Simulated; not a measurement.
Data:

End structure of Al on a Ag site (surface) in a 3x3 cell of the 1x1 (111) surface of fcc Ag:

```xyz
36
Lattice="8.8001 0.0000 0.0000 -4.4001 7.6212 0.0000 0.0000 0.0000 26.5000" Properties=species:S:1:pos:R:3 pbc="T T T"
Ag     0.0000     1.6936     9.6916
Ag    -1.4667     4.2340     9.6916
Ag    -2.9334     6.7744     9.6916
Ag     2.9334     1.6936     9.6916
Ag     1.4667     4.2340     9.6916
Ag     0.0000     6.7744     9.6916
Ag     5.8668     1.6936     9.6916
Ag     4.4001     4.2340     9.6916
Ag     2.9334     6.7744     9.6916
Ag     1.4704     0.8447    12.0676
Ag     0.0000     3.3914    12.0676
Ag    -1.4689     5.9263    12.0810
Ag     4.4001     0.8493    12.0810
Ag     2.9373     3.3894    12.0814
Ag     1.4689     5.9263    12.0810
Ag     7.3298     0.8447    12.0676
Ag     5.8629     3.3894    12.0814
Ag     4.4001     5.9231    12.0814
Ag     0.0000     0.0044    14.4286
Ag    -1.4629     2.5382    14.4286
Ag    -2.9316     5.0818    14.4556
Ag     2.9385    -0.0030    14.4418
Ag     1.4629     2.5382    14.4286
Ag     0.0000     5.0867    14.4418
Ag     5.8616    -0.0030    14.4418
Ag     4.4001     2.5383    14.4556
Ag     2.9316     5.0818    14.4556
Al     0.0000     1.6936    16.6596
Ag    -1.4455     4.1951    16.8204
Ag    -2.9565     6.8121    16.8204
Ag     2.8891     1.6947    16.8204
Ag     1.4455     4.1951    16.8204
Ag     0.0000     6.7744    16.8164
Ag     5.9110     1.6947    16.8204
Ag     4.4001     4.2340    16.8151
Ag     2.9565     6.8121    16.8204
```

Slab: 36 atoms, 7.1 Å thick at the start (thin: gaps and levels are the slab's own); k 4x4x1, smearing 0.1 eV, dipole-corrected; 9 atoms held, the rest relaxed; held to the start's symmetry, so lower structures may exist; no spin, no spin-orbit, no U.

Question: Give the work function of the top face at the level PBE.

Answer: 4.42 eV

Question: What change of the step from the bottom to the top vacuum level, against the clean slab does PBE give?

Answer: 0.043 eV

Question: Estimate the formation energy of the substitution (a cell, against the clean slab, with fcc Ag and fcc Al as reservoirs) that PBE returns for this input.

Answer: 0.33 kcal/mol
